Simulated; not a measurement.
# Pressure series in LiNbO3

Take LiNbO3 (space group R3c, No. 161; a = 5.1375 Å, c = 13.8847 Å (hexagonal axes)) as the base.

Cell and atoms are relaxed at each pressure.

The values are results of r2SCAN (PAW; 500 eV plane waves; without spin-orbit coupling), not measurements.

Notes on the quantities. band gap: an upper bound: an edge found on the path is not a true extremum; the base alone.

```json
[
 {"case": "base", "band gap": "4.00 eV", "density": "4.64 g/cm³"},
 {"case": "pressure −2 GPa", "band gap": "3.99 eV", "density": "?"},
 {"case": "pressure −1 GPa", "band gap": "3.99 eV", "density": "4.60 g/cm³"},
 {"case": "pressure 15 GPa", "band gap": "4.12 eV", "density": "5.14 g/cm³"},
 {"case": "pressure 22.5 GPa", "band gap": "4.14 eV", "density": "5.34 g/cm³"},
 {"case": "pressure 30 GPa", "band gap": "4.11 eV", "density": "5.53 g/cm³"}
]
```

Problem. Complete the table.

Solution. 
- pressure −2 GPa, density: 4.56 g/cm³

Load acts through the strain it causes; cell and atoms are relaxed under it. Whether these cells are dynamically stable was not tested. Competing high-pressure phases were not computed.
